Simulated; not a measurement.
**Response to strain and stress in AlP**

The parent structure is AlP in the zinc blende structure (space group F-43m, No. 216).

```
AlP
1.0
    0.00000     2.73931     2.73931
    2.73931     0.00000     2.73931
    2.73931     2.73931     0.00000
P Al
1 1
Direct
  0.25000   0.25000   0.25000
  0.00000   0.00000   0.00000
```

Cartesian axes are those of the cell as printed.

Strains are applied to the cell and any free atomic positions relax; under biaxial strain the out-of-plane vector relaxes too; under stress the whole cell relaxes.

Method: plane-wave PAW DFT at the r2SCAN level (unnamed code 500 eV), spin-orbit coupling left out.

Candidates:
(a) uniaxial stress, 2 GPa tension along z
(b) biaxial strain −2.45 %, plane normal [111], relaxed out of plane
(c) strain tensor (xx, yy, zz, yz, xz, xy) = (+0.85, +0.83, −1.17, +0.52, −0.42, −1.16) %

Base values:

The smallest direct gap is 3.91 eV.

**Question.** Order them by smallest direct gap, highest first.

**Answer.** (b) biaxial strain −2.45 %, plane normal [111], relaxed out of plane (3.86 eV), (a) uniaxial stress, 2 GPa tension along z (3.79 eV), (c) strain tensor (xx, yy, zz, yz, xz, xy) = (+0.85, +0.83, −1.17, +0.52, −0.42, −1.16) % (3.72 eV)

Stability under load was not tested beyond the relaxation.
